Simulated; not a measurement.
**NbN under a change: biaxial strain −0.75 %, plane normal [001], relaxed out of plane**

Base system: NbN in the rock salt structure (space group Fm-3m, No. 225; a = 4.4113 Å). Axes: x, y, z lie along the cube axes.

Modification: compressive biaxial strain of 0.75 % in the plane normal to [001], as in epitaxy on a mismatched substrate; the out-of-plane cell vector and the atoms relax.

Level of theory: DFT with r2SCAN, PAW potentials and a 500 eV plane-wave cutoff, spin-orbit coupling left out. Settings: 18×18×18 k-points, 0.05 eV Fermi–Dirac smearing.

| quantity | base | changed | shift |
|---|---|---|---|
| volume per atom | 10.73 Å³ | 10.61 Å³ | -0.12 Å³ |
| space group | Fm-3m (No. 225) | I4/mmm (No. 139) | – |
| shortest interatomic distance | 2.206 Å | 2.189 Å | -0.017 Å |
| energy relative to the base (free energy F) | 0 meV/atom | +2.9 meV/atom | +2.9 meV/atom |
| pressure (mean of the normal stresses, compression positive) | 0.0 GPa | 4.0 GPa | +4.0 GPa |
| band gap | zero | zero | – |
| out-of-plane strain (rough) | – | +0.34 % | – |
| mean in-plane stress (compression positive) (rough) | – | +5.9 GPa | – |

Without a gap, meshes like the base's 18×18×18 leave anisotropic stresses uncertain by several tenths of a GPa, and small strain energies with them. Stability against distortions was not tested. All final runs are without spin polarisation.
